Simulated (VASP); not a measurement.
# KZnF3: transverse stress against strain

KZnF3 (cubic perovskite, Pm-3m, 14.077 Å³/atom and stress up to 0.09 GPa in the relaxed cell, cube axes along x, y and z) under a strain ε along a cube axis (axis z), the other axes held. PBE in VASP (plane waves, PAW), 600 eV, 8×8×8 Γ-centred mesh, Gaussian smearing 0.05 eV; ions are relaxed, or left where forces stay under 0.02 eV/Å, within the symmetry of each cell. Against the start cell, which lies near the measured one, the relaxed cell differs by 6.0 % in volume; the values below rest on it. Stress is positive for a compressed cell.

Here s stands for strain and y for stress xx.

```csv
strain (%),stress xx (GPa)
-3.00,?
-1.50,0.85
-1.00,0.59
-0.50,0.35
0.00,0.09
0.50,-0.13
1.00,-0.36
1.50,-0.59
```

**Question.** Using a straight line, estimate the missing y at s = -3.00 from the other rows, showing the fit.

**Answer.** Means: s 0, y 0.114. About the means, the sum of products is -3.3500 and the sum of squares of s is 7.0000; the slope is their ratio. Least squares gives y = 0.114 - 0.4786·s. Residuals (row less fit): 0.018, -0.003, -0.003, -0.024, -0.005, 0.005, 0.014; standard error 0.015 (degrees of freedom: 5). The slope gives the elastic constant C12 = 47.9 ± 0.6 GPa (± standard error of the fit, which holds the terms cut off). At the withheld row, y = 0.114 - 0.4786 × (-3.0) = 1.550 GPa. The calculation gives 1.62 GPa, 0.070 GPa above the prediction (3.2 % of the range of y in the table). The row lies outside the fitted rows, so this is an extrapolation. From the scatter of the fitted rows alone, a prediction at this place has a standard error of 0.024 GPa, so the miss is 2.9 times that.

A polynomial of degree 2 through the 12 other runs of the series gives 1.65 there. The primitive cell can neither tilt nor turn polar against its symmetry, as such crystals can under strain. Rows are the converged runs of the series near zero and its far end, less any whose ions stayed unrelaxed beside relaxed ones; series whose fitted rows scatter by over a few per cent of the range, as at a crossing or softening among them, aren't shown in this form. Most that stay on the fit to the last digits aren't either.
